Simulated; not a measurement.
**What isotropic strain +1.83 % does to FeS2**

The parent structure is FeS$_{2}$ (space group Pa-3, No. 205; a = 5.403 Å; non-magnetic).

It is then changed as follows: every lattice vector is stretched by 1.83 %; the atoms relax in the strained cell.

All numbers come from r2SCAN (PAW; 500 eV plane waves; no SOC). Γ-centred 5×5×5 mesh, Fermi–Dirac width 0.05 eV.

```tsv
quantity	base	changed	shift
volume per atom	13.14 Å³	13.88 Å³	+0.735 Å³
shortest interatomic distance	2.152 Å	2.172 Å	+0.020 Å
energy relative to the base (free energy F)	0 meV/atom	+18 meV/atom	+18 meV/atom
pressure	0.01 GPa	-7.38 GPa	-7.39 GPa
band gap (an upper bound: an edge found on the path is not a true extremum; both cells)	0.92 eV	1.04 eV	+0.115 eV
```

Final structure:

```
FeS2
1.0
    5.50172     0.00000     0.00000
    0.00000     5.50172     0.00000
    0.00000     0.00000     5.50172
Fe S
4 8
Direct
  0.00000   0.00000   0.00000
  0.50000   0.50000   0.00000
  0.00000   0.50000   0.50000
  0.50000   0.00000   0.50000
  0.38601   0.38601   0.38601
  0.88601   0.11399   0.61399
  0.61399   0.88601   0.11399
  0.11399   0.61399   0.88601
  0.61399   0.61399   0.61399
  0.11399   0.88601   0.38601
  0.38601   0.11399   0.88601
  0.88601   0.38601   0.11399
```

No phonon test of stability was made. Seeded moments were not kept for the base. All final runs are without spin polarisation.
